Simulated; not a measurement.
The reference is BaTiO₃ (space group P4mm, No. 99).

```xyz
5
Lattice="3.9723 0.0000 0.0000 0.0000 3.9723 0.0000 0.0000 0.0000 4.1128" Properties=species:S:1:pos:R:3 pbc="T T T"
Ti     1.9861     1.9861     1.8603
Ba     0.0000     0.0000     3.8423
O      1.9861     1.9861     3.6817
O      1.9861     0.0000     1.6950
O      0.0000     1.9861     1.6950
```

Cartesian axes are those of the cell as printed.

All numbers come from r2SCAN/PAW, spin-orbit coupling left out.

Base values:

```
Property            Value
---------------  --------
Volume per atom  12.98 Å³
```

Now apply this change: tensile biaxial strain of 2.06 % in the plane normal to [001], as in epitaxy on a mismatched substrate; the out-of-plane cell vector and the atoms relax within P4mm, so the polarisation stays along [001] and can't turn into the plane, as tensile strain favours.

Problem. Predict the new volume per atom.

Solution. The volume per atom grows by 0.20 Å³, from 12.98 Å³ to 13.18 Å³.

Whether these cells are dynamically stable was not tested. The final runs are not spin-polarised.
